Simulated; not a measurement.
Start of a relaxation of (Ge)7/(ZnSe)7 zinc blende (110) superlattice on Ge -3.0% (the substrate's cell is 0.3 % off cubic on its mesh, so the two in-plane strains differ):

```xyz
28
Lattice="3.9553 0.0000 0.0000 0.0000 5.5781 0.0000 0.0000 0.0000 29.0587" Properties=species:S:1:pos:R:3 pbc="T T T"
Ge     0.0000     0.0000     0.0000
Ge     1.9777     1.3945     0.0000
Ge     1.9777     2.7891     2.0816
Ge     0.0000     4.1836     2.0816
Ge     0.0000     0.0000     4.1633
Ge     1.9777     1.3945     4.1633
Ge     1.9777     2.7891     6.2449
Ge     0.0000     4.1836     6.2449
Ge     0.0000     0.0000     8.3265
Ge     1.9777     1.3945     8.3265
Ge     1.9777     2.7891    10.4082
Ge     0.0000     4.1836    10.4082
Ge     0.0000     0.0000    12.4898
Ge     1.9777     1.3945    12.4898
Zn     1.9777     2.7891    14.5655
Se     0.0000     4.1836    14.5655
Zn     0.0000     0.0000    16.6351
Se     1.9777     1.3945    16.6351
Zn     1.9777     2.7891    18.7047
Se     0.0000     4.1836    18.7047
Zn     0.0000     0.0000    20.7743
Se     1.9777     1.3945    20.7743
Zn     1.9777     2.7891    22.8439
Se     0.0000     4.1836    22.8439
Zn     0.0000     0.0000    24.9135
Se     1.9777     1.3945    24.9135
Zn     1.9777     2.7891    26.9831
Se     0.0000     4.1836    26.9831
```

Level of theory: PBE (plane waves to 420 eV, PAW). Scalar-relativistic, without spin–orbit coupling. Its k-point mesh 8×6×1, Fermi–Dirac width 0.01 eV.

Held fixed: cell quantities a, b, angles; free forces relaxed under 0.02 eV/Å.

**Question.** What does it relax into, and how much energy is released?

**Answer.** The energy falls by 0.428 eV, and the end has space group Pmm2, which the start had and the run cannot lower.

```xyz
28
Lattice="3.9553 0.0000 0.0000 0.0000 5.5781 0.0000 0.0000 0.0000 29.0725" Properties=species:S:1:pos:R:3 pbc="T T T"
Ge     0.0000    -0.0445     0.1289
Ge     1.9777     1.3741    -0.0481
Ge     1.9777     2.5811     2.1034
Ge     0.0000     4.0181     2.1018
Ge     0.0000    -0.1857     4.1713
Ge     1.9777     1.2498     4.1805
Ge     1.9777     2.5992     6.2479
Ge     0.0000     4.0359     6.2479
Ge     0.0000    -0.1857     8.3245
Ge     1.9777     1.2498     8.3153
Ge     1.9777     2.5811    10.3924
Ge     0.0000     4.0181    10.3939
Ge     0.0000    -0.0445    12.3668
Ge     1.9777     1.3741    12.5439
Zn     1.9777     2.8078    14.4933
Se     0.0000     4.3055    14.5749
Zn     0.0000     0.1511    16.6416
Se     1.9777     1.5812    16.6546
Zn     1.9777     2.9205    18.7228
Se     0.0000     4.3606    18.7063
Zn     0.0000     0.1280    20.7841
Se     1.9777     1.5681    20.7841
Zn     1.9777     2.9205    22.8454
Se     0.0000     4.3606    22.8620
Zn     0.0000     0.1511    24.9266
Se     1.9777     1.5812    24.9136
Zn     1.9777     2.8078    27.0749
Se     0.0000     4.3055    26.9934
```
